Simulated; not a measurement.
## Cd under a change: Cd → Be

The parent structure is Cd in the hcp (Mg type) structure (space group P6_3/mmc, No. 194; a = 3.016 Å, c = 5.822 Å).

It is then changed as follows: Be takes the place of Cd on all its sites; the structure is relaxed again.

The values are results of PBE (plane waves to 420 eV, PAW, no SOC), earlier PAW set, not measurements. Γ-centred 23×23×13 mesh, Fermi–Dirac width 0.05 eV, for the changed cell.

```csv
quantity,base,changed,shift
volume per atom,22.93 Å³,7.91 Å³,-15.02 Å³
density,8.14 g/cm³,1.89 g/cm³,-6.25 g/cm³
c/a ratio,1.930,1.572,-0.358
space group,P6_3/mmc (No. 194),P6_3/mmc (No. 194),–
shortest interatomic distance,3.016 Å,2.209 Å,-0.807 Å
band gap,zero,zero,–
```

Stability against distortions was not tested. Be keeps the hcp structure type and its symmetry on relaxing; only the cell's size and c/a ratio change.

The program is a first-principles code.
